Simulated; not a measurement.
**Convergence test for the (001) slab of NbO3 (cut from a parent of space group no. 99; 8 atoms in the cell)**

```yaml
crystal:
  lattice:
    - [3.92719, 0.00000, 0.00000]
    - [0.00000, 3.92719, 0.00000]
    - [0.00000, 0.00000, 18.02580]
  atoms:
    - { symbol: Nb, position: [0.00000, 0.00000, 0.44027] }
    - { symbol: Nb, position: [0.00000, 0.00000, 0.66225] }
    - { symbol: O, position: [0.50000, 0.00000, 0.44516] }
    - { symbol: O, position: [0.00000, 0.50000, 0.44516] }
    - { symbol: O, position: [0.00000, 0.00000, 0.33286] }
    - { symbol: O, position: [0.50000, 0.00000, 0.66714] }
    - { symbol: O, position: [0.00000, 0.50000, 0.66714] }
    - { symbol: O, position: [0.00000, 0.00000, 0.55484] }
```

Method: PBE (plane waves, PAW).

The starting cell comes from a database of computed structures (which also holds hypothetical and non-ambient phases and stackings), without a prior relaxation at this level. The slab is cut from that crystal, and its faces are unrelaxed. Its lattice was rescaled in the plane by a random factor within 2.5 % of one. Spin polarisation is off. In the base run, forces exceed 1 eV/Å.

Held fixed: hamiltonian.xc = pbe; hamiltonian.pseudopotentials = {kind: paw} (the program's default PAW files); scf.occupations.method = methfessel_paxton; scf.occupations.width = 0.272 eV; efield.axis = 3; efield.dipole_correction = true.

One setting was refined from run 1 to run 13; energies are per atom, relative to the last run.

```
run  ΔF (meV/atom)  largest force (eV/Å)  k-points  iterations
---  -------------  --------------------  --------  ----------
1           2809.0                18.713         1          29
2             98.7                 7.490         3          15
3             19.4                 5.792         3          15
4              6.1                 5.409         6          14
5            -0.45                 5.468         6          13
6             0.06                 5.390        10          13
7             0.21                 5.374        10          13
8            -0.04                 5.398        15          13
9            -0.01                 5.400        15          14
10            0.02                 5.392        21          13
11           -0.01                 5.394        28          13
12            0.00                 5.394        45          13
13            0.00                 5.394        66          13
```

Task: The k-points column counts the symmetry-distinct points of each run's mesh. Which meshes could have given these counts, and by which keyword are they set?

Result: This is not unique; one that fits is kpoints.mp_grid.grid, over 1 1 1, 2 2 1, 3 3 1, 4 4 1, 5 5 1, 6 6 1, 7 7 1, 8 8 1, 9 9 1, 11 11 1, 13 13 1, 16 16 1, 20 20 1.

Keys are those of the program.
